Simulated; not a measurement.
Unnamed-code run on Al2ZnTe4 (I-4, 7 atoms in the cell): self-consistent single point.

Computed with PBEsol with spin-orbit coupling, PAW files made with PBE (plane waves; the unnamed code).

```xyz
7
Lattice="-3.0604 3.0604 6.0396 3.0604 -3.0604 6.0396 3.0604 3.0604 -6.0396" Properties=species:S:1:pos:R:3 pbc="T T T"
Al     3.0604     0.0000     3.0198
Al     0.0000     0.0000     6.0396
Zn     0.0000     0.0000     0.0000
Te    -1.4458     1.5866     4.4463
Te     1.5866     1.4458     7.6328
Te     4.5062     1.4738    -1.5932
Te     1.4738     1.6145     1.5932
```

Reference input (self-consistent single point, DFT, PBEsol, plane waves, PAW files made with PBE): kpoints.mp_grid.grid = 3 3 3; hamiltonian.xc = pbesol; hamiltonian.pseudopotentials = {kind: paw} (an earlier, softer set of the program's PAW files); scf.occupations.method = fixed. This run's input differs from it in these lines:

Unnamed-code input:
```diff
@@ -20,3 +20,6 @@
     paw: { folder: ./paw }
-    kind: paw
+    kind: paw_fr
+magnetization:
+  noncollinear: true
+  spin_orbit: true
 scf:
```

Output (repeated stretches shortened):

```
SCF iter   1: F=—  HF=-31949.985356 eV  |F-HF|=—  |Δ(HF+E_count)|=         —  Δρ=2.59e-2  dr2=1.17e0  dr2_m=0.00e0 (ungated)  ethr=3.10e-3  |M|=0.00e0 ∫|m|=0.00e0 μB  |m|>n=0.0e0 m-floor=0.0e0 τ_xc=0.0e0  β_m=0.30  ⟨swp⟩=6.0  Hψ=2580  notcnv=0  defer=80
all-band conjugate gradients solve this SCF's bands
preconditioner: auto → Resta (q_TF=auto, 2.304 Å⁻¹)
spin=Noncollinear: Resta preconditioning applied to the charge; magnetization (m_x, m_y, m_z) channels mix plain (no charge-response kernel on spin).
   [... lines left out ...]
SCF iter   8: F=—  HF=-31949.752657 eV  |F-HF|=—  |Δ(HF+E_count)|=   6.62e-6  Δρ=2.28e-5  dr2=7.29e-7  dr2_m=0.00e0 (ungated)  ethr=6.69e-9  |M|=0.00e0 ∫|m|=0.00e0 μB  |m|>n=0.0e0 m-floor=0.0e0 τ_xc=0.0e0  β_m=0.97  ⟨swp⟩=2.0  Hψ=778  notcnv=0  defer=84
SCF iter   9: F=-31949.752657 eV  HF=-31949.752657 eV  |F-HF|=1.98e-8  |Δ(HF+E_count)|=   2.08e-7  Δρ=2.32e-6  dr2=1.84e-8  dr2_m=0.00e0 (ungated)  ethr=1.22e-10  |M|=0.00e0 ∫|m|=0.00e0 μB  |m|>n=0.0e0 m-floor=0.0e0 τ_xc=0.0e0  ⟨swp⟩=20.0  Hψ=4121  notcnv=0
SCF 1 converged in 9 iterations: F = -31949.752657 eV  dr2 = 1.84e-8
Magnetization: |M| = 0.0000 μB,  M = (+0.0000, +0.0000, +0.0000) μB
Absolute magnetization: 0.0000 μB (∫|m|)
  site 0: m = (+0.0000, +0.0000, +0.0000) μB, |m| = 0.0000 μB  (R = 1.10 Å)
  site 1: m = (+0.0000, +0.0000, +0.0000) μB, |m| = 0.0000 μB  (R = 1.10 Å)
  site 2: m = (+0.0000, +0.0000, +0.0000) μB, |m| = 0.0000 μB  (R = 1.12 Å)
  site 3: m = (+0.0000, +0.0000, +0.0000) μB, |m| = 0.0000 μB  (R = 1.10 Å)
  site 4: m = (+0.0000, +0.0000, +0.0000) μB, |m| = 0.0000 μB  (R = 1.10 Å)
  site 5: m = (+0.0000, +0.0000, +0.0000) μB, |m| = 0.0000 μB  (R = 1.10 Å)
  site 6: m = (+0.0000, +0.0000, +0.0000) μB, |m| = 0.0000 μB  (R = 1.10 Å)
Free energy (F): -31949.752657 eV
Internal energy: -31949.752657 eV  (E = F + TS)
E sigma→0 (E₀):  -31949.752657 eV
   [... lines left out ...]
Fermi energy:    5.691945 eV
   [... lines left out ...]
  atom   7  Te     0.04380176    -0.08620868    -0.04604726
--- Stress (GPa, compression-positive) ---
       -2.379645       0.000001      -0.000000
       -0.000001      -2.379645       0.000000
       -0.000000       0.000000      -2.451024
  P = ⅓ Tr σ = -2.4034 GPa (-24.034 kbar)
  The stress holds the Pulay correction. Without it, at fixed plane waves, as pw.x and ABINIT print it: P = -2.4394 GPa
```

The run converged in 9 iterations. Against the reference run the pressure moves little (-2.48 to -2.40 GPa), the largest force goes from 0.112 to 0.107 eV/Å and the gap on the mesh goes from 1.511 to 1.246 eV.

The starting cell comes from a database of computed structures (which also holds hypothetical and non-ambient phases and stackings), without a prior relaxation at this level. Its lattice was rescaled by a random factor within 2.5 % of one. The unnamed code's pressure includes its estimate of the finite-basis (Pulay) stress.

Cost on one core of a shared machine: roughly 60 s.
